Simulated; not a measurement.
For HfO2 (model structure, started from the tetragonal ZrO2 type, P4₂/nmc, No. 137, 6 atoms in the cell; like a known high-temperature phase), PBE-D3(BJ) (PAW) gives:

| Property | Value |
|---|---|
| lattice constant a | 3.587 Å |
| c axis length | 5.212 Å |
| cohesive energy | 7.86 eV/atom |

Q: What does r²SCAN (PAW) give for the same quantities?

A: 
- lattice constant a: 3.577 Å (falls by 0.3 %)
- lattice parameter c: 5.202 Å (shrinks by 0.2 %)
- cohesive energy: 7.77 eV/atom (falls by 0.09 eV/atom)

Changes are worked out from the printed values.

Unless a cell is named, each level is at its own relaxed cell (PBE-D3(BJ) 11.18, r²SCAN 11.09 Å³/atom).

Levels without +SOC leave out spin–orbit coupling, which shifts energies and cells of such heavy elements.

The program's density-functional and Hartree–Fock values are scalar-relativistic unless marked +SOC, with PAW data made under PBE.

A model structure was made by putting elements into a prototype or built by hand; it is no filed structure, need not be a known phase, and can be a saddle point held by its symmetry.
